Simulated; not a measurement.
Step 2 of the relaxation of Sn on the Si site in alpha quartz, charge −1: positions (Å) and forces (eV/Å). The numbers are results of PBE, PAW (plane waves to 420 eV), not measurements. Γ-point k-points, spin-polarised from a moment of 1 μB. The relaxation began from the geometry relaxed at the charge before, with small random moves.

```
243
Lattice="15.0634 0.0000 0.0000 -7.5317 13.0453 0.0000 0.0000 0.0000 16.5285" Properties=species:S:1:pos:R:3:forces:R:3 pbc="T T T"
Sn    -1.1442     1.9631     1.8245   -0.3295    0.1215    0.0017
Si     2.4034     0.0771     3.6316   -0.2837    0.0960   -0.2515
Si     1.5385     2.2943    -0.0546   -1.1950   -0.6498    0.2943
O     -1.1908     3.2784     3.3026    0.5000    1.2440    0.9515
O      0.6597     1.6474     1.1431    1.4729   -0.0444   -0.6156
O      1.4801     1.2230     4.3224   -0.0201   -0.0590    0.1676
O      0.8924     3.7637     4.9026    0.1275    0.0957    0.0350
O      3.3652     0.7351     2.4902    0.1269   -0.0898    0.0249
O      3.0127     2.5977     0.5402    0.7774    0.1242    0.2173
Si    -1.1901     2.0498     7.3345    0.1817   -0.0619   -0.3827
Si     2.4070    -0.0036     9.1914   -0.1096    0.0976   -0.1619
Si     1.3404     2.3223     5.5226   -0.2904    0.2815   -0.5655
O     -1.0666     3.2159     8.4634    0.0067    0.0836    0.1362
O      0.2557     1.7973     6.6175   -0.1490   -0.0542    0.2521
O      1.4547     1.1143     9.8864    0.0474   -0.0360   -0.0463
O      0.8271     3.6495    10.3092   -0.0415    0.1755   -0.1072
O      3.3729     0.6791     8.0700   -0.0156   -0.0511    0.0920
O      2.7862     2.5242     6.2268    0.2839   -0.0004    0.2918
Si    -1.1794     2.0511    12.8712    0.1079    0.1871    0.1272
Si     2.4717     0.0087    14.6147   -0.4275    0.4926    0.2969
Si     1.3229     2.2782    11.0183   -0.0233   -0.1820    0.2361
O     -1.0269     3.2133    13.9959   -0.0044    0.0479   -0.1543
O      0.2556     1.7845    12.1458    0.0215   -0.0136   -0.0967
O      1.5829     1.2148    15.2411    0.3161   -0.1970   -0.2737
O      0.8772     3.6491    15.8587   -0.2570    0.6393   -0.4963
O      3.4426     0.6392    13.4732    0.1922   -0.0192   -0.2167
O      2.7656     2.5536    11.7242   -0.0024    0.0042   -0.0565
Si    -3.7150     6.4322     1.8325    0.1744   -0.0920    0.0963
Si    -0.1184     4.4136     3.7702   -0.6020   -1.3993   -0.1163
Si    -1.1972     6.6089    -0.0008   -0.1122   -0.2617   -0.0593
O     -3.5682     7.6042     2.9650   -0.0965   -0.1002   -0.1121
O     -2.2875     6.1497     1.1149   -0.0467    0.1252    0.0174
O     -0.9847     5.6132     4.4335    0.0286    0.3959    0.0599
O     -1.7326     8.1012     4.8706   -0.0779    0.1749   -0.0864
O      0.7803     4.9667     2.5094   -0.0205    0.0331    0.2532
O      0.2315     6.8752     0.7169    0.1330    0.0947    0.0791
Si    -3.7183     6.4328     7.3588    0.0904    0.1498   -0.1534
Si    -0.1230     4.3346     9.1736   -0.0843   -0.1399   -0.0418
Si    -1.1878     6.7405     5.5719   -0.1092   -0.2978   -0.1274
O     -3.6021     7.5973     8.4942   -0.1149   -0.0753   -0.0297
O     -2.2710     6.1946     6.6657    0.0569    0.0261    0.0326
O     -1.0845     5.4408     9.8766   -0.0308    0.1020    0.1191
O     -1.6644     7.9955    10.2899   -0.0729    0.1722   -0.1127
O      0.8021     5.0294     8.0313    0.1166    0.1264   -0.0292
O      0.2271     7.0214     6.3152    0.1336    0.0877    0.1556
Si    -3.7122     6.4369    12.8420   -0.1011    0.0371    0.0167
Si    -0.0915     4.3299    14.7166    0.2148   -0.5925    0.6014
Si    -1.1987     6.6153    11.0042    0.1143   -0.2237    0.1042
O     -3.5843     7.5997    13.9785   -0.0829   -0.1457   -0.1321
O     -2.2736     6.1598    12.1421    0.0504    0.0391   -0.0907
O     -1.0625     5.4369    15.4025    0.0248    0.2285    0.0138
O     -1.6810     7.9921    15.8159    0.0800   -0.0539    0.0406
O      0.8495     5.0242    13.5819    0.0764    0.1311   -0.1524
O      0.2438     6.8562    11.7207   -0.0673    0.0386   -0.1079
Si    -6.2549    10.8274     1.8364   -0.0902    0.4586   -0.0396
Si    -2.6494     8.7360     3.6748    0.1846    0.0397    0.1007
Si    -3.7242    10.9867    -0.0008   -0.0885    0.0896   -0.1291
O     -6.1025    12.0089     2.9491    0.1639   -0.0723    0.0509
O     -4.8270    10.5497     1.1072    0.0216   -0.0753   -0.0209
O     -3.6167     9.8727     4.3250    0.0078   -0.0467   -0.0306
O     -4.2015    12.4224     4.7793    0.1557   -0.2050    0.1655
O     -1.6719     9.4050     2.5526   -0.0679   -0.1413    0.1047
O     -2.3015    11.2558     0.7279    0.1643   -0.0097    0.1099
Si    -6.2194    10.7804     7.3481   -0.1228   -0.0863   -0.1991
Si    -2.6258     8.6996     9.1716    0.0827   -0.0176    0.1271
Si    -3.7267    11.0240     5.4722   -0.2333    0.1299   -0.1617
O     -6.0834    11.9370     8.4778    0.1016    0.1579    0.1928
O     -4.8009    10.5404     6.5978    0.0689   -0.0160    0.0183
O     -3.5605     9.8157     9.8932    0.0045   -0.0259   -0.0320
O     -4.1946    12.3489    10.3290    0.0019    0.0244    0.0215
O     -1.7010     9.3834     8.0197    0.0319    0.0534   -0.0119
O     -2.2904    11.2562     6.1902    0.2010    0.0032    0.1157
Si    -6.2174    10.7766    12.8557   -0.1675    0.0999    0.0386
Si    -2.6298     8.6925    14.7021    0.0458    0.1650    0.0451
Si    -3.7088    10.9698    11.0281    0.0466   -0.1056    0.1963
O     -6.0692    11.9691    13.9486    0.0122   -0.0970   -0.0985
O     -4.7865    10.4723    12.1497    0.1780    0.0214   -0.1789
O     -3.5794     9.7999    15.4174   -0.0410    0.0133    0.0248
O     -4.1669    12.3640    15.7801    0.1780   -0.2379    0.1062
O     -1.6807     9.4010    13.5810   -0.0294   -0.0419   -0.0114
O     -2.2710    11.2490    11.7382   -0.1173   -0.0265   -0.0616
Si     3.9242     2.0972     1.8041   -0.3301    0.1307   -0.1284
Si     7.4528     0.0048     3.6626    0.1469   -0.0362   -0.2512
Si     6.4084     2.2851     0.0129   -0.1143   -0.0270    0.1292
O      3.9564     3.2654     2.9435    0.1560    0.0322    0.0651
O      5.4158     1.8183     1.2181    0.1338   -0.0438    0.0261
O      6.5090     1.1084     4.3835   -0.0936    0.2123    0.2140
O      5.8479     3.6438     4.8073    0.1148   -0.0625    0.1476
O      8.3972     0.6989     2.5218   -0.0947   -0.1343    0.1520
O      7.8794     2.5481     0.6458    0.1018   -0.0190    0.0836
Si     3.8543     2.0609     7.3629   -0.1961   -0.0489   -0.3098
Si     7.4126    -0.0106     9.1514    0.0355   -0.0604    0.0041
Si     6.3554     2.2745     5.5160    0.0278   -0.1412   -0.0729
O      3.9606     3.2350     8.4821    0.0375    0.1366    0.1381
O      5.2938     1.7918     6.6551    0.0592    0.0051   -0.0121
O      6.4429     1.1093     9.8218   -0.0272   -0.0395   -0.0809
O      5.8861     3.6809    10.2756   -0.0104   -0.0512   -0.0374
O      8.3836     0.6709     8.0372   -0.0478    0.0141   -0.0085
O      7.7898     2.5610     6.2302   -0.1494    0.0299   -0.1180
Si     3.8699     2.0653    12.8193   -0.0581   -0.0078    0.1338
Si     7.4176     0.0184    14.6817    0.1910   -0.0308    0.2241
Si     6.3573     2.2771    10.9500    0.1023    0.1738   -0.0281
O      4.0031     3.2023    13.9790    0.1171    0.1259    0.0128
O      5.3061     1.8326    12.0964   -0.1146   -0.0536    0.0853
O      6.4690     1.1137    15.4142    0.0189    0.0034   -0.0872
O      5.8739     3.6565    15.8535    0.0437    0.0295   -0.0523
O      8.3488     0.7233    13.5463   -0.0355    0.0046   -0.0203
O      7.8202     2.5086    11.6118   -0.0225   -0.0379   -0.0105
Si     1.2797     6.3605     1.8583    0.0670   -0.0369   -0.3245
Si     4.9105     4.3528     3.6874   -0.2460   -0.0049   -0.2352
Si     3.7971     6.5900     0.0097   -0.0362    0.0085    0.2632
O      1.3921     7.4894     3.0258   -0.0541    0.0706    0.0810
O      2.7301     6.1211     1.1497    0.0380    0.0828   -0.0646
O      3.9412     5.4435     4.4045    0.0197    0.0478    0.0914
O      3.3322     7.9970     4.7900   -0.0328    0.0515   -0.0190
O      5.8682     5.0666     2.5839    0.0296    0.0299   -0.0253
O      5.2374     6.8772     0.7166   -0.1263    0.0294   -0.1212
Si     1.3045     6.4407     7.3913   -0.0757   -0.1643   -0.2314
Si     4.9071     4.3649     9.1678    0.0288   -0.0489    0.1213
Si     3.8120     6.6276     5.5146   -0.2154   -0.1110   -0.0075
O      1.4469     7.5323     8.5833    0.0385    0.0589    0.1122
O      2.7318     6.1796     6.6558    0.0983    0.0543   -0.0298
O      3.9682     5.4748     9.8985    0.0080   -0.0270   -0.0617
O      3.3448     8.0175    10.3807    0.0824   -0.0030    0.0483
O      5.8337     5.0549     8.0256    0.0234    0.0462   -0.0658
O      5.2519     6.9177     6.2037    0.1947   -0.0494    0.1631
Si     1.3158     6.3994    12.8576   -0.0928   -0.0748    0.1637
Si     4.9225     4.3305    14.7177   -0.0263   -0.1839   -0.1189
Si     3.8384     6.6201    11.0506   -0.0098   -0.0143   -0.0023
O      1.4212     7.5827    13.9751   -0.0722   -0.1233   -0.1495
O      2.7610     6.1259    12.1631   -0.0006    0.0088    0.0228
O      3.9427     5.4154    15.4222   -0.0289    0.0325   -0.0748
O      3.3128     7.9620    15.8140    0.0519    0.0047   -0.0204
O      5.8739     5.0531    13.6041   -0.0666   -0.0691    0.0492
O      5.2753     6.8843    11.7580   -0.0624    0.0231   -0.0839
Si    -1.2004    10.7778     1.8310   -0.1217    0.2340   -0.0163
Si     2.3513     8.6360     3.6566    0.1792    0.0853   -0.1108
Si     1.3103    10.9750    -0.0164   -0.0109    0.0036    0.0015
O     -1.0442    11.9512     2.9541    0.0075   -0.0772   -0.0524
O      0.2101    10.4990     1.0851    0.0605   -0.0216   -0.0111
O      1.4303     9.7803     4.3501   -0.0713    0.0270    0.0614
O      0.8697    12.3399     4.7797   -0.0003    0.0120    0.0282
O      3.2513     9.2663     2.4514   -0.0944   -0.2286    0.0270
O      2.7260    11.2452     0.7244   -0.0707    0.0002   -0.0702
Si    -1.2090    10.7632     7.3070   -0.0516   -0.0290   -0.0713
Si     2.3814     8.6772     9.2517   -0.0536    0.0912   -0.1334
Si     1.3249    10.9457     5.4823    0.0251   -0.0001   -0.0460
O     -1.0635    11.9166     8.4448    0.0082    0.0706    0.0580
O      0.2260    10.4926     6.5974   -0.0446   -0.0266    0.0191
O      1.4080     9.7895     9.9258   -0.0120   -0.0246   -0.0036
O      0.8067    12.3507    10.3069    0.0096   -0.0416    0.0050
O      3.2955     9.3683     8.1002   -0.0364   -0.0274    0.0758
O      2.7540    11.1843     6.2201    0.0408   -0.0085    0.0816
Si    -1.2061    10.7797    12.8734    0.1372    0.1690    0.1053
Si     2.3855     8.6742    14.6845    0.0194    0.2409    0.0890
Si     1.2999    10.9779    11.0299    0.1030    0.0859    0.0996
O     -1.0799    11.9586    13.9947   -0.0988   -0.1931   -0.1668
O      0.2424    10.5260    12.1790   -0.0614   -0.0271    0.0101
O      1.4506     9.8041    15.3905    0.0328   -0.0830   -0.0798
O      0.8508    12.3598    15.7963   -0.1117    0.0768   -0.1440
O      3.3337     9.3625    13.5500    0.0084   -0.0639   -0.0224
O      2.7531    11.2395    11.7191   -0.1101   -0.0367   -0.0952
Si     8.9087     2.0723     1.8247    0.5270    0.1146   -0.3849
Si    12.3002    -0.1543     3.7498    1.3157   -0.5611   -1.7239
Si    11.2799     2.2901    -0.1169    2.5695    0.9734    0.2077
O      8.9881     3.2401     2.9578    0.0000   -0.0070    0.0245
O     10.3847     1.8318     1.1345   -1.4111   -0.3406    0.9912
O     11.4846     1.0899     4.3470   -0.7158    0.5595    0.4034
O     10.8798     3.6374     4.8013   -0.1287    0.1135    0.0051
O     13.2676     0.2265     2.4835   -0.7729   -0.9576    0.9950
O     12.8055     2.7048     0.3702   -1.5936   -0.0686   -1.0850
Si     8.8641     2.0607     7.3398    0.2807   -0.0562    0.0264
Si    12.4361    -0.0079     9.1821    0.0632    0.0894   -0.1979
Si    11.3634     2.2481     5.4869    0.3401   -0.0545   -0.2218
O      9.0028     3.2134     8.4832    0.0417    0.0958    0.0718
O     10.2951     1.7741     6.6193   -0.2570    0.0092    0.1881
O     11.4941     1.1112     9.8906   -0.0620    0.0996    0.0640
O     10.9001     3.6620    10.3212   -0.1470    0.1865   -0.1957
O     13.3973     0.6683     8.0494   -0.0774   -0.0812    0.1880
O     12.8011     2.4962     6.1985   -0.0555    0.0606    0.2085
Si     8.8376     2.0873    12.8103    0.0085    0.2027    0.1210
Si    12.3853     0.0041    14.6849    0.2774    0.1133    0.3989
Si    11.3757     2.2803    11.0252    0.1543   -0.1843    0.1085
O      8.8648     3.3195    13.8814   -0.0747   -0.1151   -0.1571
O     10.3047     1.8218    12.1649    0.0026   -0.0333   -0.0272
O     11.3644     1.1054    15.3015   -0.2915   -0.3225   -0.3967
O     10.6984     3.6601    15.7655   -0.5026    0.2432   -0.3133
O     13.3792     0.6801    13.5761   -0.0777   -0.1819    0.0148
O     12.8140     2.5354    11.7378   -0.0469    0.0062   -0.0793
Si     6.3263     6.4351     1.8358    0.0675   -0.1363    0.0850
Si     9.9412     4.3471     3.6776    0.1137   -0.1295   -0.1366
Si     8.8219     6.6578    -0.0077   -0.0938   -0.0189    0.0515
O      6.4665     7.6152     2.9453    0.0248    0.0612    0.0161
O      7.7563     6.1442     1.1169    0.0608    0.0721   -0.0857
O      8.9786     5.4484     4.3891   -0.0259   -0.0287   -0.0007
O      8.3761     8.0056     4.7826   -0.0292   -0.0752    0.0137
O     10.8743     5.0585     2.5526   -0.0839    0.0433    0.0775
O     10.2633     6.8921     0.7074   -0.0848    0.0671   -0.0920
Si     6.3306     6.4350     7.3268   -0.1198    0.1252    0.0037
Si     9.9336     4.3451     9.1950    0.1694   -0.2200   -0.0807
Si     8.8469     6.6237     5.5011    0.1472    0.1689   -0.0689
O      6.4644     7.5969     8.4618   -0.0666   -0.1410   -0.0827
O      7.7670     6.1596     6.6249   -0.0471   -0.0273    0.0542
O      8.9737     5.4412     9.9089   -0.1170    0.0797    0.0747
O      8.3510     7.9964    10.3015    0.0690   -0.1453    0.1410
O     10.8635     5.0506     8.0557   -0.0903   -0.1179    0.1390
O     10.2829     6.9032     6.2163   -0.0898   -0.0275    0.0427
Si     6.3489     6.4314    12.8923   -0.0050    0.0629    0.1151
Si     9.8232     4.4022    14.6269    0.3064   -0.2966    0.1147
Si     8.8418     6.6231    11.0256    0.0686    0.1232   -0.1324
O      6.4575     7.6106    14.0105    0.0717    0.0595    0.0392
O      7.7853     6.1746    12.1754   -0.0061   -0.0588    0.0115
O      8.9116     5.5475    15.3282   -0.0999    0.2169    0.0577
O      8.3235     8.0714    15.8751    0.1173   -0.1626    0.1396
O     10.8349     5.0600    13.5262   -0.0621    0.0378    0.0126
O     10.2860     6.9226    11.7035    0.1045    0.0125    0.0720
Si     3.7507    10.6995     1.8654    0.2481    0.3556    0.2668
Si     7.4101     8.7172     3.6777    0.1223    0.0675   -0.1010
Si     6.2648    11.0039     0.0412   -0.0865    0.6065    0.1204
O      3.7815    11.7294     3.1301   -0.3158   -0.0565    0.2510
O      5.2099    10.5019     1.1756   -0.0004   -0.2040   -0.0609
O      6.4418     9.7855     4.4221    0.0294   -0.1658   -0.0513
O      5.6967    12.2797     4.9431    0.0503   -0.2393    0.4534
O      8.3497     9.4561     2.5689   -0.1410   -0.2659    0.1768
O      7.7156    11.2829     0.7185    0.0879   -0.1929    0.0237
Si     3.8064    10.7309     7.3803    0.1337    0.0073   -0.1346
Si     7.4204     8.6978     9.1730    0.1028    0.1552   -0.2255
Si     6.2907    10.9117     5.5807   -0.2482    0.4349   -0.0755
O      3.9425    11.9313     8.4752   -0.0593   -0.0495   -0.0048
O      5.2573    10.3839     6.7285   -0.0318   -0.0454    0.0363
O      6.4705     9.8158     9.8660   -0.0290   -0.0178    0.0293
O      5.8362    12.3416    10.3176    0.0446    0.0392    0.0216
O      8.3864     9.3866     8.0499   -0.0440   -0.1144    0.1520
O      7.7315    11.2380     6.2547    0.0685   -0.0083    0.0317
Si     3.8263    10.7402    12.8412   -0.0318    0.1019    0.1333
Si     7.3856     8.7425    14.7311   -0.2126    0.1836   -0.0904
Si     6.3362    10.9639    11.0110   -0.1404   -0.0596    0.0470
O      3.9584    11.8963    13.9745   -0.0323   -0.0848   -0.0866
O      5.2631    10.4704    12.1332    0.0292   -0.0503   -0.0679
O      6.4091     9.8575    15.4153    0.0877   -0.2167   -0.1701
O      5.7558    12.4108    15.8970   -0.0503   -0.3411   -0.3014
O      8.3430     9.4268    13.6018   -0.0446   -0.0998    0.0292
O      7.7672    11.2325    11.7194    0.2081   -0.0013    0.0827
```

The cell's energy here lies 0.74 eV above the relaxed end, reached after 15 steps.
